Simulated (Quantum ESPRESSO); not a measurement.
Output of a Quantum ESPRESSO run (abridged):

```
     Message from routine setup:
     using ibrav=0 with symmetry is DISCOURAGED, use correct ibrav instead
     G-vector sticks info
     --------------------
     sticks:   dense  smooth     PW     G-vecs:    dense   smooth      PW
     Sum        8027    8027   2107               429311   429311   58275

     bravais-lattice index     =            0
     lattice parameter (alat)  =      12.5120  a.u.
     unit-cell volume          =    4054.4048 (a.u.)^3
     number of atoms/cell      =           16
     number of atomic types    =            2
     number of electrons       =       132.00
     number of Kohn-Sham states=           79
     kinetic-energy cutoff     =      85.0000  Ry
     charge density cutoff     =     340.0000  Ry
     scf convergence threshold =      1.0E-10
     mixing beta               =       0.7000
     number of iterations used =            8  plain     mixing
     Exchange-correlation= PBESOL
                           (   1   4  10   8   0   0   0)

     crystal axes: (cart. coord. in units of alat)
               a(1) = (   1.000000   0.000000   0.000000 )
               a(2) = (   0.000000   1.893454   0.000000 )
               a(3) = (   0.000000   0.000000   1.093185 )

     reciprocal axes: (cart. coord. in units 2 pi/alat)
               b(1) = (  1.000000  0.000000  0.000000 )
               b(2) = (  0.000000  0.528135  0.000000 )
               b(3) = (  0.000000  0.000000  0.914758 )

     ./I.upf
     Pseudo is Norm-conserving + core correction, Zval =  7.0
     Using radial grid of 1182 points,  8 beta functions with:

     ./Ti.upf
     Pseudo is Norm-conserving + core correction, Zval = 12.0
     Using radial grid of 1586 points,  6 beta functions with:

     atomic species   valence    mass     pseudopotential
     I                 7.00   126.90450     I ( 1.00)
     Ti               12.00    47.86700     Ti( 1.00)

   [... lines left out ...]
        13        Ti     tau(  13) = (   0.2284700   0.0000000   0.8237589  )
        14        Ti     tau(  14) = (   0.7284700   0.9467269   0.2694265  )
        15        Ti     tau(  15) = (   0.2715300   0.9467269   0.2694265  )
        16        Ti     tau(  16) = (   0.7715300   0.0000000   0.8237589  )

     number of k points=     8  Fermi-Dirac smearing, width (Ry)=  0.0073
                       cart. coord. in units 2pi/alat
        k(    1) = (   0.0000000   0.0000000   0.0000000), wk =   0.1111111
        k(    2) = (   0.0000000   0.0000000   0.3049193), wk =   0.2222222
        k(    3) = (   0.0000000  -0.2640677   0.0000000), wk =   0.1111111
        k(    4) = (   0.0000000  -0.2640677   0.3049193), wk =   0.2222222
        k(    5) = (   0.3333333   0.0000000   0.0000000), wk =   0.2222222
        k(    6) = (   0.3333333   0.0000000   0.3049193), wk =   0.4444444
        k(    7) = (   0.3333333  -0.2640677   0.0000000), wk =   0.2222222
        k(    8) = (   0.3333333  -0.2640677   0.3049193), wk =   0.4444444

     Dense  grid:   429311 G-vectors     FFT dimensions: (  80, 144,  81)

     Initial potential from superposition of free atoms

     starting charge     131.9932, renormalised to     132.0000
     Self-consistent Calculation

     iteration #  1     ecut=    85.00 Ry     beta= 0.70
     Davidson diagonalization with overlap
     ethr =  1.00E-02,  avg # of iterations =  2.0

     Threshold (ethr) on eigenvalues was too large:
     Diagonalizing with lowered threshold

     Davidson diagonalization with overlap
     ethr =  1.82E-04,  avg # of iterations =  4.0

     total energy              =    -786.07544170 Ry
     estimated scf accuracy    <       0.32523890 Ry

     iteration #  2     ecut=    85.00 Ry     beta= 0.70
     Davidson diagonalization with overlap
     ethr =  2.46E-04,  avg # of iterations =  2.0

     total energy              =    -786.09508864 Ry
     estimated scf accuracy    <       0.23749103 Ry

     iteration #  3     ecut=    85.00 Ry     beta= 0.70
     Davidson diagonalization with overlap
     ethr =  1.80E-04,  avg # of iterations =  5.6

     total energy              =    -786.09832741 Ry
     estimated scf accuracy    <       0.60133496 Ry

   [... 11 blocks of this kind left out ...]

     iteration # 15     ecut=    85.00 Ry     beta= 0.70
     Davidson diagonalization with overlap
     ethr =  2.74E-13,  avg # of iterations =  7.9

     total energy              =    -786.17422700 Ry
     estimated scf accuracy    <          1.2E-09 Ry

     iteration # 16     ecut=    85.00 Ry     beta= 0.70
     Davidson diagonalization with overlap
     ethr =  2.74E-13,  avg # of iterations =  5.0
     End of self-consistent calculation

          k = 0.0000 0.0000 0.0000 ( 53641 PWs)   bands (ev):

   -53.1460 -53.1460 -53.1321 -53.1321 -29.6126 -29.6126 -29.6110 -29.6110
   -29.5945 -29.5945 -29.5929 -29.5929 -29.2899 -29.2899 -29.1432 -29.1432
    -8.8437  -8.6281  -8.3642  -8.1966  -8.1338  -8.1268  -8.0111  -7.9392
    -7.8819  -7.8385  -7.8015  -7.8004  -0.3367  -0.2208  -0.1662   0.1399
     0.6597   0.6616   0.7951   0.8210   0.8559   1.1830   1.2177   1.3545
     1.4088   1.4323   1.4635   1.5403   1.6170   1.6268   1.6316   1.6447
     1.6650   1.6804   1.7970   1.8101   2.1150   2.1625   2.2005   2.3532
     2.5719   2.8777   3.0407   3.1598   3.4520   3.4771   3.4846   3.4938
     4.0879   4.1311   4.8582   5.1320   5.1330   5.1468   5.1485   5.1924
     5.2184   5.2186   5.7532   5.7590   5.7966   6.0944   6.2296

          k = 0.0000 0.0000 0.3049 ( 53714 PWs)   bands (ev):

   -53.1460 -53.1460 -53.1321 -53.1321 -29.6126 -29.6126 -29.6110 -29.6110
   -29.5945 -29.5945 -29.5929 -29.5929 -29.2899 -29.2899 -29.1432 -29.1432
    -8.7367  -8.5865  -8.3309  -8.2998  -8.2205  -8.1581  -7.9742  -7.9208
    -7.9062  -7.8575  -7.8320  -7.7866  -0.2199  -0.0405  -0.0246   0.2059
     0.5898   0.7430   0.8776   0.9022   0.9261   0.9703   1.0085   1.1607
     1.2245   1.2266   1.3143   1.3874   1.3895   1.7081   1.8045   1.8444
     1.9044   1.9116   2.0238   2.0394   2.0452   2.0659   2.3566   2.6196
     2.6252   2.6644   2.7201   3.0230   3.0673   3.2803   3.3655   3.6061
     4.0572   4.1214   5.0000   5.0080   5.0693   5.1290   5.1334   5.1354
     5.1360   5.1772   5.8496   5.9809   6.0749   6.0828   6.2265

   [... 6 blocks of this kind left out ...]

     the Fermi energy is     4.7170 ev

!    total energy              =    -786.17422700 Ry
     estimated scf accuracy    <          1.9E-12 Ry
     smearing contrib. (-TS)   =      -0.03078356 Ry
     internal energy E=F+TS    =    -786.14344344 Ry

     The total energy is F=E-TS. E is the sum of the following terms:
     one-electron contribution =    -455.80882454 Ry
     hartree contribution      =     260.89342532 Ry
   [... lines left out ...]
     atom    4 type  1   force =     0.00000000   -0.02215495   -0.01197511
     atom    5 type  1   force =     0.00000000    0.02215495   -0.01197511
     atom    6 type  1   force =     0.00000000   -0.02215495    0.01197511
     atom    7 type  1   force =     0.00000000    0.00000000   -0.02440485
     atom    8 type  1   force =     0.00000000    0.00000000    0.02440485
     atom    9 type  1   force =     0.00000000    0.02464868    0.01342885
     atom   10 type  1   force =     0.00000000   -0.02464868   -0.01342885
     atom   11 type  1   force =     0.00000000    0.02464868   -0.01342885
     atom   12 type  1   force =     0.00000000   -0.02464868    0.01342885
     atom   13 type  2   force =     0.00005200    0.00000000    0.00016079
     atom   14 type  2   force =     0.00005200    0.00000000   -0.00016079
     atom   15 type  2   force =    -0.00005200    0.00000000   -0.00016079
     atom   16 type  2   force =    -0.00005200    0.00000000    0.00016079

     Total force =     0.092156     Total SCF correction =     0.000004

          total   stress  (Ry/bohr**3)                   (kbar)     P=      -30.53
  -0.00025950   0.00000000   0.00000000          -38.17        0.00        0.00
   0.00000000  -0.00018547   0.00000000            0.00      -27.28        0.00
   0.00000000   0.00000000  -0.00017770            0.00        0.00      -26.14

   JOB DONE.
```

Q: Reconstruct the input of this run.

A: Other spellings and defaults could give the same log, and not every line can be read from it. The input that was run (DFT, PBEsol, plane waves, PseudoDojo standard norm-conserving (PBESOL) pseudopotentials):

```fortran
&control
 calculation = 'scf',
 prefix = 'TiI3',
 outdir = './work',
 pseudo_dir = './',
 tprnfor = .true.,
 tstress = .true.,
/
&system
 ibrav = 0,
 nat = 16,
 ntyp = 2,
 ecutwfc = 85,
 occupations = 'smearing',
 smearing = 'fermi-dirac',
 degauss = 0.0073499,
/
&electrons
 conv_thr = 1e-10,
/
ATOMIC_SPECIES
I    126.9045  I.upf
Ti    47.8670  Ti.upf
ATOMIC_POSITIONS angstrom
I     0.0000000000    0.0000000000    0.5734701469
I     3.3105285000    6.2683325000    6.6645728531
I     0.0000000000    4.2988224285    0.6629106442
I     3.3105285000    1.9695100715    6.5751323558
I     3.3105285000   10.5671549285    6.5751323558
I     0.0000000000    8.2378425715    0.6629106442
I     0.0000000000    6.2683325000    4.0537383626
I     3.3105285000    0.0000000000    3.1843046374
I     0.0000000000   10.4900544388    4.2813024345
I     3.3105285000    8.3149430613    2.9567405655
I     3.3105285000    4.2217219388    2.9567405655
I     0.0000000000    2.0466105613    4.2813024345
Ti    1.5127128928    0.0000000000    5.4541549222
Ti    4.8232413928    6.2683325000    1.7838880778
Ti    1.7978156072    6.2683325000    1.7838880778
Ti    5.1083441072    0.0000000000    5.4541549222
K_POINTS automatic
3 2 3  0 0 0
CELL_PARAMETERS angstrom
   6.6210570000     0.0000000000     0.0000000000
   0.0000000000    12.5366650000     0.0000000000
   0.0000000000     0.0000000000     7.2380430000
```

The starting cell comes from a database of published, mostly measured structures (it also holds non-ambient and calculated ones), without a prior relaxation at this level. Its lattice was rescaled by a random factor within 2.5 % of one. Spin polarisation is off, so a magnetic state, if there is one, cannot be reached. With a pressure of about -3 GPa the cell is away from its equilibrium volume at this level.
